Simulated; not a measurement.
Start of a relaxation of Co-slab on MoSe2 (a run towards one local minimum of the spacing) (MoSe2 trigonal-prismatic (1H); layers strained to one cell; started ferromagnetic):

```
CELL_PARAMETERS angstrom
      6.56456     0.00000     0.00000
     -3.28228     5.68508     0.00000
      0.00000     0.00000    30.22500
ATOMIC_POSITIONS crystal
  Se 0.33333 0.16667 0.29777
  Se 0.33333 0.66667 0.29777
  Se 0.83333 0.16667 0.29777
  Se 0.83333 0.66667 0.29777
  Mo 0.16667 0.33333 0.35302
  Mo 0.16667 0.83333 0.35302
  Mo 0.66667 0.33333 0.35302
  Mo 0.66667 0.83333 0.35302
  Se 0.33333 0.16667 0.40827
  Se 0.33333 0.66667 0.40827
  Se 0.83333 0.16667 0.40827
  Se 0.83333 0.66667 0.40827
  Co 0.38095 0.47619 0.50422
  Co 0.52381 0.90476 0.50422
  Co 0.66667 0.33333 0.50422
  Co 0.80952 0.76191 0.50422
  Co 0.95238 0.19048 0.50422
  Co 0.09524 0.61905 0.50422
  Co 0.23810 0.04762 0.50422
  Co 0.42857 0.28571 0.57022
  Co 0.57143 0.71429 0.57022
  Co 0.71429 0.14286 0.57022
  Co 0.85714 0.57143 0.57022
  Co 0.00000 0.00000 0.57022
  Co 0.14286 0.42857 0.57022
  Co 0.28571 0.85714 0.57022
  Co 0.38095 0.47619 0.63623
  Co 0.52381 0.90476 0.63623
  Co 0.66667 0.33333 0.63623
  Co 0.80952 0.76191 0.63623
  Co 0.95238 0.19048 0.63623
  Co 0.09524 0.61905 0.63623
  Co 0.23810 0.04762 0.63623
  Co 0.42857 0.28571 0.70223
  Co 0.57143 0.71429 0.70223
  Co 0.71429 0.14286 0.70223
  Co 0.85714 0.57143 0.70223
  Co 0.00000 0.00000 0.70223
  Co 0.14286 0.42857 0.70223
  Co 0.28571 0.85714 0.70223
```
Starting moments (μB, in the order of the record's atoms Se Se Se Se Mo Mo Mo Mo Se Se Se Se Co Co Co Co Co Co Co Co Co Co Co Co Co Co Co Co Co Co Co Co Co Co Co Co Co Co Co Co): 0.0 0.0 0.0 0.0 0.0 0.0 0.0 0.0 0.0 0.0 0.0 0.0 1.7 1.7 1.7 1.7 1.7 1.7 1.7 1.7 1.7 1.7 1.7 1.7 1.7 1.7 1.7 1.7 1.7 1.7 1.7 1.7 1.7 1.7 1.7 1.7 1.7 1.7 1.7 1.7.

Computed with PBE+D3(BJ) (plane waves to 420 eV, PAW). Spin–orbit coupling is left out. Its k-point mesh 6×6×1, Fermi–Dirac width 0.05 eV. A dipole correction is on.

Held fixed: the whole cell; x and y of atoms 27, 28, 29, 30, 31, 32, 33, 34, 35, 36, 37, 38, 39, 40 are held; free forces relaxed under 0.02 eV/Å.

Problem. What does it relax into, and how much energy is released?

Solution. The energy falls by 1.228 eV, and the end has space group P3, which the start had and the run cannot lower; the largest move of an atom within the cell is 0.487 Å (Se10).

```
CELL_PARAMETERS angstrom
      6.56456     0.00000     0.00000
     -3.28228     5.68508     0.00000
      0.00000     0.00000    30.22500
ATOMIC_POSITIONS crystal
  Se 0.33436 0.16584 0.31165
  Se 0.33333 0.66667 0.31089
  Se 0.83416 0.16852 0.31165
  Se 0.83148 0.66564 0.31165
  Mo 0.16902 0.33527 0.36645
  Mo 0.16625 0.83098 0.36645
  Mo 0.66667 0.33333 0.36762
  Mo 0.66473 0.83375 0.36645
  Se 0.32858 0.16156 0.42255
  Se 0.33333 0.66667 0.42437
  Se 0.83844 0.16702 0.42255
  Se 0.83298 0.67142 0.42255
  Co 0.38185 0.47943 0.49940
  Co 0.52057 0.90241 0.49940
  Co 0.66667 0.33333 0.50052
  Co 0.81397 0.75706 0.49872
  Co 0.94310 0.18603 0.49872
  Co 0.09759 0.61815 0.49940
  Co 0.24294 0.05690 0.49872
  Co 0.42821 0.28664 0.56365
  Co 0.57322 0.71504 0.56312
  Co 0.71336 0.14156 0.56365
  Co 0.85844 0.57179 0.56365
  Co 0.00000 0.00000 0.56288
  Co 0.14181 0.42678 0.56312
  Co 0.28496 0.85819 0.56312
  Co 0.38095 0.47619 0.63085
  Co 0.52381 0.90476 0.63085
  Co 0.66667 0.33333 0.63111
  Co 0.80952 0.76190 0.63104
  Co 0.95238 0.19048 0.63104
  Co 0.09524 0.61905 0.63085
  Co 0.23810 0.04762 0.63104
  Co 0.42857 0.28571 0.69530
  Co 0.57143 0.71429 0.69524
  Co 0.71429 0.14286 0.69530
  Co 0.85714 0.57143 0.69530
  Co 0.00000 0.00000 0.69526
  Co 0.14286 0.42857 0.69524
  Co 0.28571 0.85714 0.69524
```
Starting moments (μB, in the order of the record's atoms Se Se Se Se Mo Mo Mo Mo Se Se Se Se Co Co Co Co Co Co Co Co Co Co Co Co Co Co Co Co Co Co Co Co Co Co Co Co Co Co Co Co): 0.0 0.0 0.0 0.0 0.0 0.0 0.0 0.0 0.0 0.0 0.0 0.0 1.7 1.7 1.7 1.7 1.7 1.7 1.7 1.7 1.7 1.7 1.7 1.7 1.7 1.7 1.7 1.7 1.7 1.7 1.7 1.7 1.7 1.7 1.7 1.7 1.7 1.7 1.7 1.7.
